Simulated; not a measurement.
**Pressure series in KMgF3**

The parent structure is KMgF3 in the cubic perovskite structure (space group Pm-3m, No. 221; a = 3.991 Å).

Cell and atoms are relaxed at each pressure.

Computed with PBEsol (PAW, no spin-orbit coupling).

| variant | band gap | density | width of the top valence band |
|---|---|---|---|
| base | 7.12 eV | 3.14 g/cm³ | 0.57 eV |
| pressure −2 GPa | 6.91 eV | 3.05 g/cm³ | 0.54 eV |
| pressure −1 GPa | 7.01 eV | 3.10 g/cm³ | 0.55 eV |
| pressure 0.3 GPa | 7.15 eV | 3.16 g/cm³ | 0.57 eV |
| pressure 0.7 GPa | [?] | [?] | 0.57 eV |
| pressure 1.5 GPa | 7.26 eV | 3.21 g/cm³ | 0.58 eV |
| pressure 3 GPa | 7.40 eV | 3.27 g/cm³ | 0.59 eV |
| pressure 5 GPa | 7.57 eV | 3.34 g/cm³ | 0.60 eV |
| pressure 7.5 GPa | 7.77 eV | 3.42 g/cm³ | 0.62 eV |
| pressure 10 GPa | 7.96 eV | 3.50 g/cm³ | 0.63 eV |

Question: Some entries are withheld; estimate them.

Answer: 
- pressure 0.7 GPa, band gap: 7.18 eV
- pressure 0.7 GPa, density: 3.17 g/cm³

Load acts through the strain it causes; cell and atoms are relaxed under it. Whether these cells are dynamically stable was not tested. No other phases were tried under pressure.
